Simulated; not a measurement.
A computed series for Pt: response to strain

Start from Pt in the fcc (Cu type) structure (space group Fm-3m, No. 225; a = 3.972 Å; relaxed with 0.1 eV smearing). Axes: x, y, z lie along the cube axes.

Strains are applied to the cell and any free atomic positions relax; under biaxial strain the out-of-plane vector relaxes too.

Levels (PAW, earlier PAW set): PBE (420 eV, scalar-relativistic without spin-orbit coupling); r2SCAN (500 eV, no spin-orbit coupling).

The base cell above is that of PBE; each level relaxes its own structures.

Notes on the quantities. energy relative to the base: free energy F.

| case | energy relative to the base, PBE | energy relative to the base, r2SCAN |
|---|---|---|
| biaxial strain −4.03 %, plane normal [001], relaxed out of plane | +45 meV/atom | +47 meV/atom |
| biaxial strain −2.33 %, plane normal [001], relaxed out of plane | +14 meV/atom | +14 meV/atom |
| biaxial strain −0.94 %, plane normal [110], relaxed out of plane | +2.4 meV/atom | +2.3 meV/atom |
| biaxial strain +1.15 %, plane normal [111], relaxed out of plane | +3.9 meV/atom | +3.8 meV/atom |
| uniaxial strain ε_yy = +0.45 % | +0.3 meV/atom | +0.3 meV/atom |

The two levels differ by at most about 1.7 meV/atom. They put the cases in the same order.

No phonon test of stability was made. The final runs are not spin-polarised.
